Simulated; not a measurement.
Start of a relaxation of Mg-slab on GaN-ML (a run towards one local minimum of the spacing) (with Ga/N of the lower layer towards Mg of the upper; GaN-ML a predicted or substrate-bound sheet, here free; layers strained to one cell):

```
CELL_PARAMETERS angstrom
      3.20705     0.00000     0.00000
     -1.60352     2.77738     0.00000
      0.00000     0.00000    28.78000
ATOMIC_POSITIONS crystal
  Ga 0.33333 0.66667 0.31272
  N  0.66666 0.33333 0.31272
  Mg 0.00000 0.00000 0.42043
  Mg 0.33333 0.66667 0.50938
  Mg 0.00000 0.00000 0.59833
  Mg 0.33333 0.66667 0.68728
```

Method: PBE (plane waves to 420 eV, PAW). Scalar-relativistic, without spin–orbit coupling. Its k-point mesh 15×15×1, Fermi–Dirac width 0.05 eV. A dipole correction is on.

Without a dispersion term the force test is met over a range of spacings. Held fixed: the whole cell; x and y of atoms 5, 6 are held; free forces relaxed under 0.012 eV/Å.

Problem. What does it relax into, and how much energy is released?

Solution. The energy falls by 0.038 eV, and the end has space group P3m1, which the start had and the run cannot lower; the largest move of an atom within the cell is 0.381 Å (N2).

```
CELL_PARAMETERS angstrom
      3.20705     0.00000     0.00000
     -1.60352     2.77738     0.00000
      0.00000     0.00000    28.78000
ATOMIC_POSITIONS crystal
  Ga 0.33333 0.66667 0.30083
  N  0.66667 0.33333 0.29947
  Mg 0.00000 0.00000 0.42404
  Mg 0.33333 0.66667 0.51505
  Mg 0.00000 0.00000 0.60514
  Mg 0.33333 0.66667 0.69633
```
